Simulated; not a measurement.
**Element substitutions in ZnInGaO4**

Base system: ZnInGaO$_{4}$ (space group R3m, No. 160; a = 3.3150 Å, c = 25.7543 Å (hexagonal axes)). This is an ordered model with Ga and Zn on separate sites; in the real crystal they share sites at random.

Each row replaces one element on all its sites; cell and atoms are relaxed.

The values are results of PBEsol (PAW, spin-orbit coupling left out), earlier PAW set, not measurements.

```tsv
case	band gap	lattice parameter a
base	1.17 eV	3.315 Å
O → Te	zero	4.254 Å
Zn → Hg	zero	3.364 Å
In → Sc	___	___
```

Question: Some entries are withheld; estimate them.

Answer: 
- In → Sc, band gap: 2.37 eV
- In → Sc, lattice parameter a: 3.270 Å

Spin-orbit coupling, missing from the scalar runs, can matter with Hg and Te. No phonon test of stability was made. As relaxed here, ZnInGaTe4 and InGaHgO4 are hypothetical phases, not in the database extracts checked. ScZnGaO4 is, like the base, an ordered model with Ga and Zn on separate sites. All final runs are without spin polarisation. ZnInGaTe4 changed shape or symmetry markedly on relaxing and may have left the parent's structure type. The zero or small gap of ZnInGaTe4 and InGaHgO4 can change with the level of theory.
